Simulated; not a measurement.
Dielectric-response calculation of CeO2 (P1, 3 atoms in the cell) at several settings

```
CeO2
1.0
    0.00000     2.73373     2.73373
    2.73373     0.00000     2.73373
    2.73373     2.73373     0.00000
Ce O
1 2
Direct
  0.99602   0.98214   0.02362
  0.24301   0.24778   0.24076
  0.76097   0.77008   0.73562
```

Base: the program with PBEsol, PAW files made with PBE. Its settings: basis.ecutwfc = 30.9 Ry; kpoints.mp_grid.grid = 5 5 5; hamiltonian.xc = pbesol; hamiltonian.pseudopotentials = {kind: paw} (an earlier, softer set of the program's PAW files); scf.occupations.method = gaussian; scf.occupations.width = 0.0037 Ry. Starting volume 13.62 Å³ per atom.

Each line gives the change from the base single point and the result:

- kpoints.mp_grid.grid: 5 5 5 → 4 4 4; scf.occupations.method: gaussian → fixed; scf.occupations.width: 0.0037 Ry → default; dielectric: default → true: ε∞ at this k-point mesh, which may be far from converged in small-gap cells (xx, yy, zz) 8.02, 7.93, 7.90; Born charges at this mesh (mean of the diagonal, e) Ce 5.75, O -2.87, O -2.88.
- scf.occupations.method: gaussian → fixed; scf.occupations.width: 0.0037 Ry → default; dielectric: default → true: ε∞ at this k-point mesh, which may be far from converged in small-gap cells (xx, yy, zz) 8.02, 7.93, 7.90; Born charges at this mesh (mean of the diagonal, e) Ce 5.75, O -2.87, O -2.88.
- kpoints.mp_grid.grid: 5 5 5 → 8 8 8; scf.occupations.method: gaussian → fixed; scf.occupations.width: 0.0037 Ry → default; dielectric: default → true: ε∞ at this k-point mesh, which may be far from converged in small-gap cells (xx, yy, zz) 8.02, 7.94, 7.90; Born charges at this mesh (mean of the diagonal, e) Ce 5.75, O -2.87, O -2.88.

The starting cell comes from a database of computed structures (which also holds hypothetical and non-ambient phases and stackings), without a prior relaxation at this level. Its atoms were displaced at random from the sites of space group no. 225. The 4f states of Ce are formally empty here and lie above the gap. They are treated without U or exact exchange, which can misplace them in energy. Spin-orbit terms are left out. In the base run, with a pressure of about -5 GPa the cell is away from its equilibrium volume at this level.

The response belongs to this unrelaxed cell with displaced atoms.

These are the values that this program gave, and no reference.

Keys are those of the program.
